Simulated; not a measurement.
**NaF: point defects**

The parent structure is a 16-atom supercell of NaF in the rock salt structure (space group Fm-3m, No. 225; a = 4.702 Å) at its relaxed geometry.

One neutral defect a cell, atoms relaxed at fixed cell.

The values are results of DFT with PBE, PAW potentials and a 420 eV plane-wave cutoff, no SOC, not measurements.

```tsv
variant	largest displacement of a host atom from its site in the perfect cell	pressure
perfect supercell	–	0.0 GPa
Na interstitial (started 1.84 Å from the nearest host atom)	0.28 Å	___
F on a Na site (antisite)	0.15 Å	1.3 GPa
F vacancy	0.05 Å	___
Na on a F site (antisite)	0.36 Å	___
K on a Na site, symmetric start	0.11 Å	3.3 GPa
```

Question: Complete the table.

Answer: 
- Na interstitial (started 1.84 Å from the nearest host atom), pressure: 9.1 GPa
- F vacancy, pressure: 1.7 GPa
- Na on a F site (antisite), pressure: 7.7 GPa

Perfect NaF is a closed-shell, non-magnetic insulator; the defect cells were run spin-polarised, and their magnetic state is the one reached from the starting moments. In so small a cell the defect repeats every few ångströms: this is an ordered compound, not a dilute defect. A case with no gap was solved on a k-mesh chosen for an insulator, which is coarse for it. Defects with a symmetric start kept the site's symmetry and may sit on a saddle; the others started slightly shaken. Starting moments died away, wholly or in part, for Na interstitial (started 1.84 Å from the nearest host atom), F vacancy and Na on a F site (antisite); another magnetic solution may exist there, and an isolated neutral F vacancy holds one unpaired electron. They also died away for K on a Na site, as expected of a closed shell.
